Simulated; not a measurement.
## Amorphous In₁₀Ga₁₀Zn₁₀O₄₀

Preparation: random packing, a CHGNet melt and quench, and a DFT relaxation. O atoms were pushed apart under 1.9 Å during the dynamics, to hinder bonds among them. The hot cell started wider than the set density and was brought back towards it in steps. It is the lowest in DFT energy of 2 quenches. It is a model cell: composition and starting density were chosen by hand, and all elements were melted together. No dispersion term was used. It was annealed in between by ab initio MD, 81 steps of 2.0 fs from 1265 K.

Methods: PBE, scalar-relativistic without spin-orbit coupling; r2SCAN, scalar-relativistic without spin-orbit coupling; HSE06, scalar-relativistic without spin-orbit coupling. Geometry, pressure, stress and energy are those of the PBE run. Its sampling: a 2×2×2 Γ-centred mesh; Fermi-Dirac width 0.02 eV; no spin polarisation. Other functionals are single points at the zone centre (r2SCAN at 500 eV; exact exchange cut at the cell's faces), free to take moments where seeds were set. At PBE the levels at the filled edge of the gap are localised (band-tail or defect states), and the nearest spread-out levels lie 1.1 eV apart at the zone centre.

```json
{
 "number_of_atoms_in_the_cell": "70",
 "Density (held, not predicted)": "5.48 g/cm³",
 "volume_per_atom": "91.7 bohr³",
 "Pressure on a 2×2×2 Γ-centred mesh": "9.2 kbar",
 "Largest force and stress component on that mesh (the relaxation ran on the zone centre alone)": "0.05 eV/Å and 1.0 GPa",
 "Energy relative to spinel ZnGa2O4 + bixbyite In2O3 + wurtzite ZnO (lowest mix at this level among the phases computed, not always the ambient ones)": "0.173 eV/atom",
 "Level gap on a 2×2×2 Γ-centred mesh (PBE)": "0.72 eV",
 "Level gap at the zone centre (PBE)": "0.74 eV",
 "Level gap at the zone centre (r2SCAN)": "1.12 eV",
 "Level gap at the zone centre (HSE06)": "2.22 eV"
}
```

Neighbours within In-In 3.12 Å, In-Ga 2.90 Å, In-Zn 2.90 Å, In-O 2.70 Å, Ga-Ga 2.68 Å, Ga-Zn 2.68 Å, Ga-O 2.18 Å, Zn-Zn 2.68 Å, Zn-O 2.60 Å, O-O 1.58 Å count as bonded. Two cations that share two anions don't count as bonded, nor two that share one unless they lie closer than In-In 3.04 Å, In-Ga 2.82 Å, In-Zn 2.82 Å, Ga-Ga 2.61 Å, Ga-Zn 2.61 Å, Zn-Zn 2.61 Å.

Mean coordination of In by anions: 5.40 (6 with 5, 4 with 6)
Mean coordination of Ga by anions: 4.00 (10 with 4)
Mean coordination of Zn by anions: 4.10 (9 with 4, 1 with 5)
Mean coordination of O: 3.38 (25 with 3, 15 with 4)
Mean In-O bond: 2.199 Å (spread 0.105 Å, 54 counted)
Mean Zn-O bond: 2.034 Å (spread 0.122 Å, 41 counted)

Its density started from a set value of 5.48 g/cm³. Cooling (nominally 170 K/ps over its main leg) ran many orders faster than in experiment, which tends to leave more defects and strain. One small periodic cell is one sample of the glass; other quenches scatter about these values. The volume was held where the preparation left it and the shape relaxed, at a PBE pressure of 0.9 GPa. Stress components on the final sampling reach 1.0 GPa.
